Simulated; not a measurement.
H-capped wurtzite BeO nanowire along [0001], 48 atoms a period besides the caps.

Levels: PBE (plane waves to 420 eV, PAW); r2SCAN (plane waves to 500 eV, PAW); HSE06. Unmarked values and the geometry are of the first. Mesh 1×1×8. No spin polarisation. Periodic along z alone, with about 11 Å of vacuum beside it. An idealised model, cut from the bulk lattice. Only distortions within the start's symmetry and period were free. HSE06 ran on a 1×1×4 mesh and at PBE's edge points. Buckling under compression is shut out by symmetry and the short period.

```
Quantity                                                                                           Value
---------------------------------------------------------  ---------------------------------------------
period along the axis (72 atoms)                                                                 4.344 Å
largest distance between nuclei across the axis                                                  10.97 Å
energy over the bulk wurtzite BeO and H2 molecule                  +382 meV per atom other than the caps
PBE gap                                                    5.72 eV, indirect, from Γ to k = 0.448 × 2π/c
electron mass along the axis (PBE)                                                                1.1 mₑ
hole mass along the axis (PBE)                                                                    2.0 mₑ
valence and conduction edges under the vacuum level (PBE)                               7.16 and 1.44 eV
r2SCAN gap at this geometry                                                                      6.38 eV
HSE06 gap at this geometry                                                                       7.08 eV
axial stiffness dF/dε                                                                             288 nN
```
